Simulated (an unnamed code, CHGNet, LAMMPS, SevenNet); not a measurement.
## Ladder of methods for the enthalpy of formation of CsCl-type FeAl

Reference value: -0.260 eV/atom (measured, 298 K, copied from a table, unchecked, not corrected to a static lattice; as tabulated in Wang et al. (2021), doi:10.1038/s41598-021-94550-5).

```
level (code)                          value (eV/atom)  difference (eV/atom)
------------------------------------  ---------------  --------------------
MEAM MoCoNiVFeAlCr_2nn.meam (LAMMPS)           -0.298                -0.038
CHGNet 0.3.0 (CHGNet)                          -0.434                -0.174
SevenNet-0 (SevenNet)                          -0.370                -0.110
LDA (unnamed code)                                   -0.419                -0.159
PBE (unnamed code)                                   -0.300                -0.040
PBEsol (unnamed code)                                -0.335                -0.075
PBE-D3(BJ) (unnamed code)                            -0.357                -0.097
PBE-D4 (unnamed code)                                -0.355                -0.095
rVV10 (unnamed code)                                 -0.326                -0.066
r²SCAN (unnamed code)                                -0.069                +0.191
```

Leaving aside MEAM MoCoNiVFeAlCr_2nn.meam, which can be fitted to such values or carry a doubt: Nearest, and too close to rank with a margin of 0.050 eV/atom (twice that across the reference) picked here for doubts on the reference and the settings, and for temperature and zero-point motion: PBE (-0.040 eV/atom), rVV10 (-0.066 eV/atom), PBEsol (-0.075 eV/atom). Within 0.1 eV/atom: PBE, PBEsol, PBE-D3(BJ), PBE-D4, rVV10.

The measured value isn't corrected to a static lattice, so vibrations enter the comparison.  MEAM MoCoNiVFeAlCr_2nn.meam: the potential file covers more elements than this solid holds. CHGNet 0.3.0: the energies of CHGNet 0.3.0 hold corrections fitted to measured formation enthalpies. r²SCAN: it favours magnetism in iron, so its value depends strongly on the magnetic state of FeAl, which wasn't compared with others here; a missed magnetic state would make the value too high. Each level is taken at its own relaxed cell. The unnamed code's density-functional and Hartree–Fock values are scalar-relativistic unless marked +SOC, with PAW data made under PBE.

Empirical potentials (MEAM MoCoNiVFeAlCr_2nn.meam) are fitted to chosen data, which need not cover the solid at hand: agreement can be built in, and what lay outside the fit can be far off. Machine-learned potentials (CHGNet 0.3.0, SevenNet-0) are trained on DFT data, which may include these solids.

Differences are worked out from the printed values.

The unnamed code is a program for electronic structure.
